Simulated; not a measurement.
A periodic model of amorphous Hf36O72 on wurtzite GaN (0001): the first 96 atoms (Ga48N48) started as the crystal, and the film has two interfaces. The film was packed at random, melted and quenched by ab initio MD while the crystal's atoms were held, annealed with the faces free, and all was then relaxed with DFT. The hot cell started wider than the set density and was brought back towards it in steps. It is a model cell: composition and starting density were chosen by hand. No dispersion term was used. The lateral cell is the crystal's; c was relaxed. The relaxation (PBE, scalar-relativistic without spin-orbit coupling (plane waves to 420 eV, PAW)) ran on the zone centre alone; on a 3×2×1 Γ-centred mesh force components of up to 0.15 eV/Å and stress components of up to 0.7 GPa stay. No test for moments was completed at PBE. The crystal's two faces differ, so a field can run across the layers. It is one small, fast-quenched sample.

```yaml
crystal:
  lattice:
    - [9.65540, 0.00000, 0.00000]
    - [0.00000, 11.14910, 0.00000]
    - [0.00000, 0.00000, 23.84249]
  atoms:
    - { symbol: Ga, position: [0.99929, 0.16268, 0.04436] }
    - { symbol: Ga, position: [0.16688, 0.41742, 0.04360] }
    - { symbol: Ga, position: [0.01494, 0.67498, 0.03198] }
    - { symbol: Ga, position: [0.18249, 0.92123, 0.03657] }
    - { symbol: Ga, position: [0.35407, 0.15977, 0.04578] }
    - { symbol: Ga, position: [0.49624, 0.41211, 0.04513] }
    - { symbol: Ga, position: [0.34505, 0.66062, 0.03423] }
    - { symbol: Ga, position: [0.50860, 0.91193, 0.04780] }
    - { symbol: Ga, position: [0.67533, 0.18387, 0.04180] }
    - { symbol: Ga, position: [0.84000, 0.42167, 0.03172] }
    - { symbol: Ga, position: [0.66834, 0.66610, 0.03728] }
    - { symbol: Ga, position: [0.84918, 0.91210, 0.04469] }
    - { symbol: Ga, position: [0.17368, 0.08220, 0.15097] }
    - { symbol: Ga, position: [0.00235, 0.33515, 0.14905] }
    - { symbol: Ga, position: [0.17305, 0.58805, 0.14818] }
    - { symbol: Ga, position: [0.01122, 0.83311, 0.14996] }
    - { symbol: Ga, position: [0.51090, 0.08577, 0.15297] }
    - { symbol: Ga, position: [0.33735, 0.33278, 0.15249] }
    - { symbol: Ga, position: [0.50509, 0.58518, 0.14860] }
    - { symbol: Ga, position: [0.33756, 0.83255, 0.15022] }
    - { symbol: Ga, position: [0.83934, 0.08436, 0.15194] }
    - { symbol: Ga, position: [0.67612, 0.33784, 0.14996] }
    - { symbol: Ga, position: [0.84256, 0.58555, 0.14611] }
    - { symbol: Ga, position: [0.67507, 0.83069, 0.15112] }
    - { symbol: Ga, position: [0.00562, 0.16989, 0.26126] }
    - { symbol: Ga, position: [0.17039, 0.42309, 0.25748] }
    - { symbol: Ga, position: [0.00394, 0.66942, 0.26066] }
    - { symbol: Ga, position: [0.17100, 0.92066, 0.26236] }
    - { symbol: Ga, position: [0.33876, 0.16634, 0.26149] }
    - { symbol: Ga, position: [0.50760, 0.41848, 0.25762] }
    - { symbol: Ga, position: [0.33870, 0.67184, 0.25977] }
    - { symbol: Ga, position: [0.50425, 0.91886, 0.25902] }
    - { symbol: Ga, position: [0.67396, 0.17054, 0.26212] }
    - { symbol: Ga, position: [0.83850, 0.42219, 0.25930] }
    - { symbol: Ga, position: [0.67412, 0.66567, 0.25827] }
    - { symbol: Ga, position: [0.83945, 0.91871, 0.25935] }
    - { symbol: Ga, position: [0.17005, 0.09207, 0.37516] }
    - { symbol: Ga, position: [0.00428, 0.34293, 0.36569] }
    - { symbol: Ga, position: [0.17290, 0.59051, 0.37004] }
    - { symbol: Ga, position: [0.99885, 0.83720, 0.37021] }
    - { symbol: Ga, position: [0.50889, 0.08269, 0.37152] }
    - { symbol: Ga, position: [0.33732, 0.33737, 0.36099] }
    - { symbol: Ga, position: [0.50200, 0.58221, 0.36478] }
    - { symbol: Ga, position: [0.33846, 0.84308, 0.37196] }
    - { symbol: Ga, position: [0.83741, 0.08242, 0.37173] }
    - { symbol: Ga, position: [0.67624, 0.33596, 0.37059] }
    - { symbol: Ga, position: [0.83733, 0.58561, 0.37435] }
    - { symbol: Ga, position: [0.66786, 0.83080, 0.36217] }
    - { symbol: N, position: [0.17995, 0.09233, 0.01776] }
    - { symbol: N, position: [0.00664, 0.32502, 0.01622] }
    - { symbol: N, position: [0.17578, 0.57845, 0.00659] }
    - { symbol: N, position: [0.01426, 0.84798, 0.00526] }
    - { symbol: N, position: [0.52007, 0.07666, 0.01571] }
    - { symbol: N, position: [0.33056, 0.32423, 0.01498] }
    - { symbol: N, position: [0.50897, 0.57002, 0.01238] }
    - { symbol: N, position: [0.35217, 0.83209, 0.01052] }
    - { symbol: N, position: [0.83453, 0.07796, 0.01561] }
    - { symbol: N, position: [0.66282, 0.34658, 0.00982] }
    - { symbol: N, position: [0.84216, 0.59814, 0.00321] }
    - { symbol: N, position: [0.67357, 0.83861, 0.01441] }
    - { symbol: N, position: [0.00584, 0.16552, 0.12669] }
    - { symbol: N, position: [0.17225, 0.41882, 0.12567] }
    - { symbol: N, position: [0.00851, 0.67057, 0.11758] }
    - { symbol: N, position: [0.17546, 0.91771, 0.12136] }
    - { symbol: N, position: [0.34343, 0.16568, 0.12732] }
    - { symbol: N, position: [0.50318, 0.41549, 0.12681] }
    - { symbol: N, position: [0.34032, 0.66799, 0.11984] }
    - { symbol: N, position: [0.50739, 0.91733, 0.12841] }
    - { symbol: N, position: [0.67514, 0.17089, 0.12445] }
    - { symbol: N, position: [0.83953, 0.42030, 0.11886] }
    - { symbol: N, position: [0.67294, 0.66711, 0.12124] }
    - { symbol: N, position: [0.84204, 0.91605, 0.12629] }
    - { symbol: N, position: [0.17175, 0.08576, 0.23446] }
    - { symbol: N, position: [0.00392, 0.33607, 0.23310] }
    - { symbol: N, position: [0.17181, 0.58970, 0.23164] }
    - { symbol: N, position: [0.00719, 0.83570, 0.23332] }
    - { symbol: N, position: [0.50818, 0.08708, 0.23529] }
    - { symbol: N, position: [0.33759, 0.33400, 0.23507] }
    - { symbol: N, position: [0.50445, 0.58619, 0.23197] }
    - { symbol: N, position: [0.33631, 0.83746, 0.23305] }
    - { symbol: N, position: [0.83874, 0.08618, 0.23484] }
    - { symbol: N, position: [0.67488, 0.33560, 0.23281] }
    - { symbol: N, position: [0.84112, 0.58636, 0.22994] }
    - { symbol: N, position: [0.67239, 0.83400, 0.23371] }
    - { symbol: N, position: [0.00311, 0.17163, 0.34652] }
    - { symbol: N, position: [0.17152, 0.42491, 0.33982] }
    - { symbol: N, position: [0.00076, 0.66943, 0.34412] }
    - { symbol: N, position: [0.16752, 0.92482, 0.34587] }
    - { symbol: N, position: [0.33960, 0.16590, 0.34560] }
    - { symbol: N, position: [0.50898, 0.41510, 0.34013] }
    - { symbol: N, position: [0.34012, 0.67513, 0.34266] }
    - { symbol: N, position: [0.50340, 0.92002, 0.34119] }
    - { symbol: N, position: [0.67354, 0.16949, 0.34597] }
    - { symbol: N, position: [0.83616, 0.42267, 0.34234] }
    - { symbol: N, position: [0.67241, 0.66323, 0.34103] }
    - { symbol: N, position: [0.83469, 0.91885, 0.34176] }
    - { symbol: Hf, position: [0.49960, 0.39136, 0.48898] }
    - { symbol: Hf, position: [0.11375, 0.96026, 0.76577] }
    - { symbol: Hf, position: [0.34302, 0.71366, 0.70214] }
    - { symbol: Hf, position: [0.89713, 0.25914, 0.88587] }
    - { symbol: Hf, position: [0.82025, 0.69193, 0.92194] }
    - { symbol: Hf, position: [0.76217, 0.45392, 0.80128] }
    - { symbol: Hf, position: [0.53251, 0.79976, 0.60125] }
    - { symbol: Hf, position: [0.35918, 0.26512, 0.60741] }
    - { symbol: Hf, position: [0.29718, 0.19327, 0.81428] }
    - { symbol: Hf, position: [0.97417, 0.69873, 0.67734] }
    - { symbol: Hf, position: [0.67306, 0.95074, 0.49467] }
    - { symbol: Hf, position: [0.16041, 0.78065, 0.48340] }
    - { symbol: Hf, position: [0.67672, 0.00735, 0.95891] }
    - { symbol: Hf, position: [0.82624, 0.00641, 0.64796] }
    - { symbol: Hf, position: [0.17585, 0.53554, 0.91459] }
    - { symbol: Hf, position: [0.84753, 0.41992, 0.50436] }
    - { symbol: Hf, position: [0.92521, 0.20180, 0.75141] }
    - { symbol: Hf, position: [0.35621, 0.05028, 0.50760] }
    - { symbol: Hf, position: [0.66353, 0.80183, 0.73899] }
    - { symbol: Hf, position: [0.17616, 0.94397, 0.61567] }
    - { symbol: Hf, position: [0.16574, 0.32861, 0.49284] }
    - { symbol: Hf, position: [0.19034, 0.23608, 0.95491] }
    - { symbol: Hf, position: [0.62909, 0.66062, 0.49277] }
    - { symbol: Hf, position: [0.97700, 0.07012, 0.51383] }
    - { symbol: Hf, position: [0.40423, 0.57883, 0.82171] }
    - { symbol: Hf, position: [0.17309, 0.44890, 0.72237] }
    - { symbol: Hf, position: [0.02229, 0.68615, 0.81036] }
    - { symbol: Hf, position: [0.01860, 0.94543, 0.91663] }
    - { symbol: Hf, position: [0.21037, 0.55557, 0.57987] }
    - { symbol: Hf, position: [0.65581, 0.09122, 0.83039] }
    - { symbol: Hf, position: [0.57665, 0.46789, 0.92909] }
    - { symbol: Hf, position: [0.67373, 0.50366, 0.63407] }
    - { symbol: Hf, position: [0.42568, 0.03127, 0.71939] }
    - { symbol: Hf, position: [0.39057, 0.85460, 0.92137] }
    - { symbol: Hf, position: [0.97966, 0.27583, 0.61448] }
    - { symbol: Hf, position: [0.61240, 0.25066, 0.69857] }
    - { symbol: O, position: [0.83093, 0.05280, 0.45090] }
    - { symbol: O, position: [0.83559, 0.61370, 0.63586] }
    - { symbol: O, position: [0.99609, 0.86643, 0.64439] }
    - { symbol: O, position: [0.50386, 0.94854, 0.54650] }
    - { symbol: O, position: [0.32288, 0.07698, 0.59482] }
    - { symbol: O, position: [0.02686, 0.12860, 0.92028] }
    - { symbol: O, position: [0.34622, 0.55173, 0.73931] }
    - { symbol: O, position: [0.81252, 0.57552, 0.45524] }
    - { symbol: O, position: [0.93731, 0.24457, 0.52204] }
    - { symbol: O, position: [0.31267, 0.00033, 0.79272] }
    - { symbol: O, position: [0.71882, 0.25117, 0.77442] }
    - { symbol: O, position: [0.82884, 0.39117, 0.59251] }
    - { symbol: O, position: [0.69907, 0.79062, 0.54514] }
    - { symbol: O, position: [0.15405, 0.95980, 0.52949] }
    - { symbol: O, position: [0.31959, 0.88347, 0.44990] }
    - { symbol: O, position: [0.16788, 0.77579, 0.74746] }
    - { symbol: O, position: [0.33587, 0.43603, 0.53978] }
    - { symbol: O, position: [0.45707, 0.68473, 0.54259] }
    - { symbol: O, position: [0.16729, 0.25296, 0.56967] }
    - { symbol: O, position: [0.35230, 0.70733, 0.88272] }
    - { symbol: O, position: [0.22511, 0.00223, 0.69342] }
    - { symbol: O, position: [0.80185, 0.01139, 0.55783] }
    - { symbol: O, position: [0.52534, 0.05774, 0.45033] }
    - { symbol: O, position: [0.40059, 0.20460, 0.68728] }
    - { symbol: O, position: [0.10634, 0.14069, 0.79002] }
    - { symbol: O, position: [0.81761, 0.87649, 0.91581] }
    - { symbol: O, position: [0.50697, 0.55202, 0.44239] }
    - { symbol: O, position: [0.37412, 0.47723, 0.90470] }
    - { symbol: O, position: [0.25066, 0.41297, 0.64273] }
    - { symbol: O, position: [0.86418, 0.11551, 0.82937] }
    - { symbol: O, position: [0.02982, 0.87261, 0.83531] }
    - { symbol: O, position: [0.33220, 0.35049, 0.43893] }
    - { symbol: O, position: [0.71426, 0.85110, 0.65760] }
    - { symbol: O, position: [0.16960, 0.62091, 0.66103] }
    - { symbol: O, position: [0.56656, 0.46655, 0.83125] }
    - { symbol: O, position: [0.64729, 0.49695, 0.53800] }
    - { symbol: O, position: [0.47646, 0.86121, 0.69881] }
    - { symbol: O, position: [0.62137, 0.07156, 0.68069] }
    - { symbol: O, position: [0.63066, 0.63294, 0.91404] }
    - { symbol: O, position: [0.18249, 0.56983, 0.82907] }
    - { symbol: O, position: [0.18501, 0.62738, 0.44486] }
    - { symbol: O, position: [0.93473, 0.02528, 0.72398] }
    - { symbol: O, position: [0.87046, 0.75813, 0.74711] }
    - { symbol: O, position: [0.81965, 0.20454, 0.66760] }
    - { symbol: O, position: [0.69896, 0.44363, 0.71533] }
    - { symbol: O, position: [0.65598, 0.94571, 0.78361] }
    - { symbol: O, position: [0.32237, 0.20116, 0.89505] }
    - { symbol: O, position: [0.50928, 0.70584, 0.77638] }
    - { symbol: O, position: [0.31737, 0.81048, 0.62399] }
    - { symbol: O, position: [0.21998, 0.93653, 0.91331] }
    - { symbol: O, position: [0.04383, 0.30810, 0.69634] }
    - { symbol: O, position: [0.99384, 0.84759, 0.44842] }
    - { symbol: O, position: [0.64875, 0.81086, 0.44002] }
    - { symbol: O, position: [0.75940, 0.39634, 0.89247] }
    - { symbol: O, position: [0.68760, 0.33857, 0.45259] }
    - { symbol: O, position: [0.71126, 0.15532, 0.90969] }
    - { symbol: O, position: [0.43644, 0.22426, 0.52518] }
    - { symbol: O, position: [0.00628, 0.55992, 0.74268] }
    - { symbol: O, position: [0.12518, 0.71005, 0.55764] }
    - { symbol: O, position: [0.16622, 0.14007, 0.45814] }
    - { symbol: O, position: [0.00773, 0.08821, 0.60688] }
    - { symbol: O, position: [0.93653, 0.34683, 0.81149] }
    - { symbol: O, position: [0.83126, 0.61420, 0.83618] }
    - { symbol: O, position: [0.49392, 0.16020, 0.78344] }
    - { symbol: O, position: [0.00669, 0.38190, 0.44226] }
    - { symbol: O, position: [0.54483, 0.96628, 0.89336] }
    - { symbol: O, position: [0.26482, 0.35118, 0.78233] }
    - { symbol: O, position: [0.55477, 0.34461, 0.62761] }
    - { symbol: O, position: [0.05691, 0.46295, 0.54289] }
    - { symbol: O, position: [0.53138, 0.64251, 0.65300] }
    - { symbol: O, position: [0.02649, 0.67023, 0.90317] }
    - { symbol: O, position: [0.08770, 0.37282, 0.90969] }
```

Neighbours within Ga-Ga 2.68 Å, Ga-N 2.26 Å, Ga-Hf 3.01 Å, Ga-O 2.26 Å, N-N 1.70 Å, N-Hf 2.71 Å, N-O 1.64 Å, Hf-Hf 3.34 Å, Hf-O 2.66 Å, O-O 1.58 Å count as bonded. Two cations that share two anions don't count as bonded, nor two that share one unless they lie closer than Ga-Ga 2.61 Å, Ga-Hf 2.93 Å, Hf-Hf 3.25 Å. Bonds from atoms of the crystal to atoms of the film: 12 Ga-O, 12 N-Hf.

At PBE the highest filled and lowest empty level of the cell lie 2.06 eV apart on a 3×2×1 Γ-centred mesh and 2.07 eV at the zone centre alone. Single points at the zone centre follow on the same geometry (r2SCAN at 500 eV; exact exchange cut at the cell's faces). Shares are charges in the atoms' smoothed Voronoi cells, summed over 1 Å slices within the crystal's planes.

### Question
What gap do r2SCAN and HSE06 give at the zone centre, and where do the two edge levels lie?

### Answer

```csv
functional,gap at the zone centre (eV),share of the highest filled level in the crystal's slices,share of the lowest empty level there
PBE,2.07,0.95,0.86
r2SCAN,2.46,0.96,0.86
HSE06,3.30,0.98,0.87
```
At HSE06 the highest filled level lies in the crystal and the lowest empty one in the crystal. With both there, this is a gap of the thin crystal layer with its faces, not of the bulk crystal.
